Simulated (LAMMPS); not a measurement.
Atomistic model of a symmetric tilt boundary about [001] in Ni (fcc), boundary plane (920) of one grain on (9-20) of the other.

Model: classical force field (static), pair style eam/alloy, file CuNi.eam.alloy, run in LAMMPS.

Starting crystal:

Ni is modelled in the cubic space group Fm-3m (No. 225), the fcc (Cu type) structure, Pearson symbol cF4. Conventional cell: a = 3.5200 Å, b = 3.5200 Å, c = 3.5200 Å, α = 90.00°, β = 90.00°, γ = 90.00°. Ni on 4a is coordinated by 12 Ni at 2.489 Å (cuboctahedral). (Neighbours: up to the widest gap in distance over summed covalent radii, below 1.35, at either atom.)

Problem. What does the simulation give for the largest excess energy of an atom, the excess volume?

Solution. largest excess energy of an atom: 0.38 eV; excess volume: 0.29 Å.
